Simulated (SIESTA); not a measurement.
# A worked fit of the energy of slabs against their depth, with one run withheld: the (110) slab of CsCl (cut from a parent of space group no. 221; 8 atoms in the cell)

```xyz
8
Lattice="4.1406 0.0000 0.0000 0.0000 5.8557 0.0000 0.0000 0.0000 22.7835" Properties=species:S:1:pos:R:3 pbc="T T T"
Cs     0.0000     1.4639     7.0000
Cl     2.0703     4.3918     7.0000
Cs     0.0000     4.3918     9.9278
Cl     2.0703     1.4639     9.9278
Cs     0.0000     1.4639    12.8557
Cl     2.0703     4.3918    12.8557
Cs     0.0000     4.3918    15.7835
Cl     2.0703     1.4639    15.7835
```
(The smallest cell of the table.)

Method of the run: GGA PBE, numerical atomic orbitals DZP, PseudoDojo PBE standard norm-conserving potentials (rewritten from UPF to PSML) (SIESTA).

Base settings: XC.functional = GGA; XC.authors = PBE; potentials = PseudoDojo PBE standard; PAO.BasisSize = DZP; PAO.EnergyShift = 0.005 Ry; MeshCutoff = 300 Ry; kgrid.MonkhorstPack = 6 4 1; OccupationFunction = FD; ElectronicTemperature = 20 meV; MaxSCFIterations = 150.

The starting cell has typed, rounded lattice constants, without a prior relaxation at this level. The slab is cut from that crystal, and its faces are unrelaxed. Its lattice was rescaled by up to half a per cent. Spin polarisation is off, though cut faces can carry moments; a gap of a slab can lie between surface states. Values carry the incompleteness of an atom-centred basis.

Deep slabs follow E = 2Aγ + N·e, so a straight line through E against N gives the surface energy without a separate bulk run; a round N·e is taken off to keep the numbers short. The area A is 24.246 Å².

| atoms N | E − N·(-542.582 eV) (eV) |
|---|---|
| 8 | 0.4133 |
| 10 | 0.3429 |
| 12 | 0.2737 |
| 14 | ? |
| 16 | 0.1370 |
| 20 | 0.0008 |

Question: Fit the line to the 5 rows given and predict the withheld one.

Answer: Means: x̄ = 13.200, ȳ = 0.23354. Σ(x − x̄)(y − ȳ) = -3.186 and Σ(x − x̄)² = 92.80, so b = -0.03433 and a = ȳ − b·x̄ = 0.68670; γ = a/2A = 0.227 J/m² (unrelaxed) and e = -542.6163 eV per atom. The largest residual of the fitted rows is 0.0012. At x = 14 the line gives 0.2061 eV. The run gave 0.2054 eV, a miss of 0.0007 eV. The table is a window of a longer ladder. The rows were chosen because the form fits them, the withheld one included, so this shows the method and is no test of the form.

Left out of this page: 3 runs of the series outside the window shown, repeating another row's setting, or not comparable.
